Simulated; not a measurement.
BN under a change: uniaxial strain ε_zz = −2.50 %

The parent structure is BN in the zinc blende structure (space group F-43m, No. 216; a = 3.6247 Å). Axes: x, y, z lie along the cube axes.

Perturbation: the cell is compressed by 2.50 % along z with no lateral relaxation; the atoms relax in the strained cell.

All numbers come from PBE, no spin-orbit coupling. Settings: 16×16×16 k-points, 0.05 eV Fermi–Dirac smearing.

The volume per atom drops by 0.15 Å³ to 5.80 Å³ and the space group goes from F-43m (No. 216) to I-4m2 (No. 119). The shortest interatomic distance drops by 0.013 Å to 1.557 Å and the energy rises by 9.2 meV/atom. The pressure (mean of the normal stresses, compression positive) goes from zero to 9.84 GPa and the band gap falls by 0.427 eV (4.46 eV → 4.04 eV). The gap character amounts to indirect, Γ → M and the electron mass goes from 0.91 mₑ along k, 0.30 mₑ across (at X) to 0.86 mₑ along k, 0.30 mₑ across (at X). The hole mass amounts to 0.51 mₑ (at Γ) and the valence-band top at Γ (three highest levels, from the VBM) becomes 0.00, -0.24, -0.24 eV (base: 0.00, 0.00, 0.00 eV). The valley order (the lowest conduction-band minima on the path, energy above the VBM, named in the base's zone) becomes X along [001] 4.04 eV; X along [100] 4.48 eV (base: X along ⟨100⟩ 4.46 eV) and the stress (xx, yy, zz, yz, xz, xy; compression positive) comes out as (4.75, 4.75, 20.01, 0.00, 0.00, 0.00) GPa.

Final structure:

```
CELL_PARAMETERS angstrom
      0.00000     1.81234     1.76703
      1.81234     0.00000     1.76703
      1.81234     1.81234     0.00000
ATOMIC_POSITIONS crystal
  B  0.00000 0.00000 0.00000
  N  0.25000 0.25000 0.25000
```

Effective masses come from finite differences of ±0.01 Å⁻¹. Along k means along the line from Γ to the band edge. Stability against distortions was not tested. Labels are those of the standard path for the cell's own space group.
